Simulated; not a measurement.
Starting structure for a constructed model of the (000-1) surface of 4H silicon carbide, C-terminated, (√3x√3)R30° B adatom at T4 (bottom of the slab: 3 H on 3 bottom sites).

```yaml
crystal:
  lattice:
    - [4.64113, 2.67956, 0.00000]
    - [-4.64113, 2.67956, 0.00000]
    - [0.00000, 0.00000, 27.50000]
  atoms:
    - { symbol: Si, position: [0.00000, 0.33333, 0.35150] }
    - { symbol: Si, position: [0.33333, 0.00000, 0.35150] }
    - { symbol: Si, position: [0.66667, 0.66667, 0.35150] }
    - { symbol: C, position: [0.00000, 0.00000, 0.37456] }
    - { symbol: C, position: [0.33333, 0.66667, 0.37456] }
    - { symbol: C, position: [0.66667, 0.33333, 0.37456] }
    - { symbol: Si, position: [0.00000, 0.00000, 0.44360] }
    - { symbol: Si, position: [0.33333, 0.66667, 0.44360] }
    - { symbol: Si, position: [0.66667, 0.33333, 0.44360] }
    - { symbol: C, position: [0.00000, 0.66667, 0.46641] }
    - { symbol: C, position: [0.33333, 0.33333, 0.46641] }
    - { symbol: C, position: [0.66667, 0.00000, 0.46641] }
    - { symbol: Si, position: [0.00000, 0.66667, 0.53567] }
    - { symbol: Si, position: [0.33333, 0.33333, 0.53567] }
    - { symbol: Si, position: [0.66667, 0.00000, 0.53567] }
    - { symbol: C, position: [0.00000, 0.00000, 0.55873] }
    - { symbol: C, position: [0.33333, 0.66667, 0.55873] }
    - { symbol: C, position: [0.66667, 0.33333, 0.55873] }
    - { symbol: Si, position: [0.00000, 0.00000, 0.62777] }
    - { symbol: Si, position: [0.33333, 0.66667, 0.62777] }
    - { symbol: Si, position: [0.66667, 0.33333, 0.62777] }
    - { symbol: C, position: [0.00000, 0.33333, 0.65058] }
    - { symbol: C, position: [0.33333, 0.00000, 0.65058] }
    - { symbol: C, position: [0.66667, 0.66667, 0.65058] }
    - { symbol: H, position: [0.00000, 0.33333, 0.29768] }
    - { symbol: H, position: [0.33333, 0.00000, 0.29768] }
    - { symbol: H, position: [0.66667, 0.66667, 0.29768] }
    - { symbol: B, position: [0.00000, 0.00000, 0.70232] }
```

These are PBE (plane waves to 420 eV, PAW) values and carry that method's errors.

Slab: 28 atoms, 11.1 Å thick at the start with caps and adatoms (thin: gaps and levels are the slab's own); k 6x6x1, smearing 0.025 eV, dipole-corrected; 6 atoms held, the rest relaxed; symmetry of the start imposed; no spin, no spin-orbit, no U. Held atoms (counted from 1): 1, 2, 3, 4, 5, 6.

### Question
Which atoms move most when this structure relaxes, how far, and what energy is gained?

### Answer
the energy falls by 3.22 eV; 3 B–C bonds formed. In PBE it lies 0.26 eV a 1x1 cell over the lowest computed structure of the same composition ((√3x√3)R30° B adatom at H3). Moves over a fifth of the largest (Å, atoms counted from 1):

```csv
atom,Δx,Δy,Δz
B28,0.00,0.00,-0.60
Si19,0.00,0.00,-0.40
Si20,0.00,0.00,0.28
Si21,0.00,0.00,0.28
C22,0.20,-0.12,0.11
C23,-0.20,-0.12,0.11
C24,0.00,0.23,0.11
C16,0.00,0.00,-0.25
```

Path of the relaxation:

```json
[
 {"step": "1", "E − E_final (eV)": "3.217"},
 {"step": "2", "E − E_final (eV)": "1.847"},
 {"step": "3", "E − E_final (eV)": "0.742"},
 {"step": "4", "E − E_final (eV)": "0.045"},
 {"step": "5", "E − E_final (eV)": "0.010"},
 {"step": "6", "E − E_final (eV)": "0.001"},
 {"step": "7", "E − E_final (eV)": "0.000"},
 {"step": "8", "E − E_final (eV)": "0.000"}
]
```
